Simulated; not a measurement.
Take CdS in the zinc blende structure (space group F-43m, No. 216; a = 5.927 Å) as the base. Axes: x, y, z lie along the cube axes.

All numbers come from plane-wave PAW DFT at the PBE level (unnamed code 420 eV), no SOC, earlier PAW set.

A first run, uniaxial strain ε_yy = +0.73 %, gives secant values C11 ≈ 66 GPa and C12 ≈ 46 GPa from its stress. A second run applies biaxial strain +1.06 %, plane normal [001], relaxed out of plane.

### Question
What does linear elasticity predict for −ε⊥/ε∥ in the second run, and what does the run give?

### Answer
Linear elasticity: 2 C12/C11 = 1.39. The run gives 1.42; any difference comes from nonlinear terms at these strains and numerical noise.

Whether these cells are dynamically stable was not tested.
